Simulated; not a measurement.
Starting geometry of a relaxation of a model of amorphous Ta₁₆O₄₀Ag, as a machine-learned potential (CHGNet) left it. It is a model cell: composition and starting density were chosen by hand, and all elements were melted together.

```xyz
57
Lattice="9.3227 0.0000 0.0000 0.0000 9.3227 0.0000 0.0000 0.0000 9.3227" Properties=species:S:1:pos:R:3 pbc="T T T"
Ta     6.6089     6.1490     6.2527
Ta     7.6095     0.2420     0.3448
Ta     0.0440     3.6658     3.4943
Ta     2.4251     1.5290     5.7613
Ta     8.1057     5.7964     0.5129
Ta     6.9208     7.8970     3.4989
Ta     5.4585     9.0049     6.5961
Ta     1.7789     1.2063     1.2007
Ta     5.9823     3.0370     5.0174
Ta     6.6343     3.1638     8.6937
Ta     0.5302     6.7588     4.9425
Ta     0.0328     2.8909     7.2424
Ta     3.1074     4.3037     8.8199
Ta     1.3438     7.2957     8.5979
Ta     5.2472     5.3409     2.2528
Ta     3.4580     8.3942     3.4424
O      1.2302     2.5723     2.5579
O      4.0588     6.9572     2.3617
O      6.0412     6.2230     4.0072
O      3.6673     4.7046     1.2506
O      8.3566     5.6350     5.4620
O      8.8747     7.7549     3.6580
O      0.7412     5.9273     0.4642
O      8.5382     7.8091     9.3092
O      2.1325     0.4009     4.3373
O      8.5955     4.7671     2.1921
O      4.9391     7.1590     6.5247
O      2.4428     2.5372     0.1094
O      4.7343     3.6118     8.2100
O      6.8781     9.2085     2.1316
O      1.4803     4.1177     7.6115
O      7.1188     5.9942     8.0449
O      2.9126     6.2264     8.3754
O      3.6704     0.3536     6.6924
O      3.7819     2.7385     5.2895
O      5.2267     3.7962     3.3239
O      1.1623     5.1068     4.1539
O      9.2397     0.8081     1.2153
O      0.7309     7.3701     6.7818
O      6.8314     6.6925     1.7993
O      7.1168     8.0486     5.5767
O      8.4440     3.9842     8.9076
O      1.1938     1.3696     7.2988
O      2.4130     7.2321     4.6044
O      6.3012     1.8269     0.5917
O      5.4798     4.6362     5.9535
O      6.3269     4.5869     0.7640
O      1.9307     8.8708     0.0400
O      8.1209     1.5967     8.2669
O      5.1198     8.7610     4.1882
O      0.6497     2.7677     5.3562
O      6.0672     1.2925     5.6686
O      3.2697     0.4083     2.0722
O      6.2084     9.0164     8.2931
O      7.3871     3.3182     6.7185
O      7.6278     2.9977     4.0444
Ag     3.2962     5.1724     5.4269
```

Computed with PBE, scalar-relativistic without spin-orbit coupling (plane waves to 420 eV, PAW). Sampling: the zone centre alone; Fermi-Dirac width 0.02 eV; collinear spin, started from a total moment of 1 μB (at the end a net moment of 1.0 μB). One k-point is coarse where levels lie close to the Fermi energy, as here: forces can move by some tenths of an eV/Å on a denser mesh. The cell may change its volume, not its shape.

Bonds are counted up to Ta-Ta 3.12 Å, Ta-O 2.42 Å, Ta-Ag 3.16 Å, O-O 1.58 Å, O-Ag 2.53 Å, Ag-Ag 3.19 Å. Two cations that share two anions don't count as bonded, nor two that share one unless they lie closer than Ta-Ta 3.04 Å, Ta-Ag 3.07 Å, Ag-Ag 3.10 Å.

**Question.** What does the relaxation do?

**Answer.** The energy falls by 10 meV/atom in 21 steps, and the largest force component goes from 0.54 to 0.017 eV/Å. The calculation finished and met its thresholds. The volume changes by +0.2 %, to 811.9 Å³ (the energy change holds a step of up to some meV/atom where a fresh plane-wave basis is taken at the new cell). Stress components of up to 2.3 GPa stay. Mean coordination at one set of cut-offs (metal atoms count anions alone where O, N, F or Cl are present): Ta 5.56 to 5.69, O 2.33 to 2.33, Ag 4.00 to 2.00.

**Question.** Which 12 atoms move most, and how (Å, apart from the cell's own change and a common shift)?

**Answer.** 
```tsv
atom	dx	dy	dz
O18	0.66	0.25	0.18
O44	-0.06	-0.15	-0.53
O38	-0.06	0.17	-0.36
O20	0.10	0.38	0.03
O39	0.21	0.26	-0.20
O28	-0.01	0.27	0.25
O17	-0.14	-0.31	0.14
O19	0.30	-0.21	0.04
Ag57	-0.29	-0.09	0.19
O55	-0.12	0.30	-0.12
O21	0.11	0.16	0.27
O49	-0.16	0.06	-0.26
```
